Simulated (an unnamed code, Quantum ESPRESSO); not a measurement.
## LaMg₆Nb (Amm2, 8 atoms in the cell) computed with different codes at matched settings

Self-consistent single point, at a second geometry (lattice scaled by 0.98). First geometry:

```
CELL_PARAMETERS angstrom
      5.07303     0.00000     0.00000
      0.00000     3.25044     5.78244
      0.00000    -3.25044     5.78244
ATOMIC_POSITIONS crystal
  La 0.00000 0.80737 0.80737
  Mg 0.00000 0.81032 0.33814
  Mg 0.00000 0.33814 0.81032
  Mg 0.00000 0.33328 0.33328
  Mg 0.50000 0.66642 0.18792
  Mg 0.50000 0.18792 0.66642
  Mg 0.50000 0.16928 0.16928
  Nb 0.50000 0.68725 0.68725
```

Shared settings, as the unnamed code writes them: kpoints.mp_grid.grid = 4 3 3; scf.occupations.method = gaussian; scf.occupations.width = 0.0147 Ry. Potentials and cutoffs stand in the table.

```
code                                                             model  ΔF from the first geometry (meV/atom)  pressure (GPa)  largest force (eV/Å)   cutoff
----------------  ----------------------------------------------------  -------------------------------------  --------------  --------------------  -------
Quantum ESPRESSO  PBEsol, GBRV 1.5 ultrasoft (PBESOL) pseudopotentials                                   -3.6            0.99                 0.275    40 Ry
unnamed                                PBEsol, PAW files made with PBE                                   -4.2            0.92                 0.302  default
```

Size of the force on each atom (eV/Å): Sizes of forces hide their directions.

```csv
code,La1,Mg2,Mg3,Mg4,Mg5,Mg6,Mg7,Nb8
Quantum ESPRESSO,0.275,0.096,0.096,0.105,0.112,0.112,0.061,0.220
unnamed code,0.302,0.094,0.094,0.106,0.111,0.111,0.062,0.245
```

On the unnamed code's run: spin polarisation is off.

The spread over the programs that give each value: ΔF from the first geometry within 0.6 meV/atom; pressure within 0.07 GPa; largest force within 0.027 eV/Å.

The unnamed code's pressure is given at a fixed set of plane waves, as the other plane-wave codes print theirs.

The starting cell comes from a database of computed structures (which also holds hypothetical and non-ambient phases and stackings), without a prior relaxation at this level. Its lattice was rescaled by a random factor within 2.5 % of one. For this run, on top of that: lattice scaled by 0.98.

Left out of this page: CP2K and SIESTA (unsound by tests on forces, stress, charge or solver warnings); Elk and FLEUR (not drawn, or without a comparable value).

Keys are those of the unnamed code.
